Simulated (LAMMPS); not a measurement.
Symmetric tilt boundaries about [1-10] in Fe (bcc) at 0 K, each the lowest of many starting structures.

Computed with classical force field (static), pair style meam, file AlSiMgCuFe.meam, run in LAMMPS.

```tsv
rotation (°)	energy	Σ	excess volume	plane
38.9	1.18 J/m²	9	0.31 Å	(114)
70.5	0.174 J/m²	3	0.09 Å	(112)
109	0.902 J/m²	3	not given	(111)
```

For (111), the energy is the lowest among starts that kept a boundary. Annealing at 1358 K removed this boundary and left an almost perfect crystal, whose near-zero energy is not a boundary energy.
